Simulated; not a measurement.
**HfB2: stress against strain**

HfB2 (AlB2 type, P6/mmm, 9.959 Å³/atom at rest, c along z) under a strain ε along a direction in the basal plane (axis x), the other axes held. PBE in a plane-wave DFT program (PAW, default set), 420 eV, 21×21×17 Γ-centred mesh, Fermi-Dirac smearing 0.10 eV; ions are relaxed within the symmetry of each cell. Stress is positive for a compressed cell.

Here s stands for strain and y for stress xx.

```csv
strain (%),stress xx (GPa)
-3.00,?
-1.50,9.39
-1.00,6.16
-0.50,3.03
0.00,0.00
0.50,-2.93
1.00,-5.76
1.50,-8.50
```

The 7 complete rows are fitted with a straight line, y against s. Means: s 0, y 0.199. About the means, the sum of products is -41.735 and the sum of squares of s is 7.0000; the slope is their ratio. Least squares gives y = 0.199 - 5.9621·s. Residuals (row less fit): 0.248, -0.001, -0.150, -0.199, -0.148, 0.003, 0.244; standard error 0.203 (degrees of freedom: 5). The slope gives the elastic constant C11 = 596 ± 8 GPa.

Estimate the missing y (s = -3.00); what did the run itself give?

y = 0.199 - 5.9621 × (-3.0) = 18.085 GPa. The calculation gives 19.70 GPa, 1.615 GPa above the prediction (5.7 % of the range of y in the table). The row lies outside the fitted rows, so this is an extrapolation. From the scatter of the fitted rows alone, a prediction at this place has a standard error of 0.316 GPa, so the miss is 5.1 times that.

One order more, fitted to all 13 runs of the series, follows each within 0.02, so the miss is the next term of a smooth law. In a metal these values are sensitive to mesh and smearing; energies are taken to zero smearing, stresses follow the free energy. Rows are the converged runs of the series near zero and its far end; series whose fitted rows scatter by over a few per cent of the range, as at a crossing or softening among them, aren't shown in this form. Most that stay on the fit to the last digits aren't either.
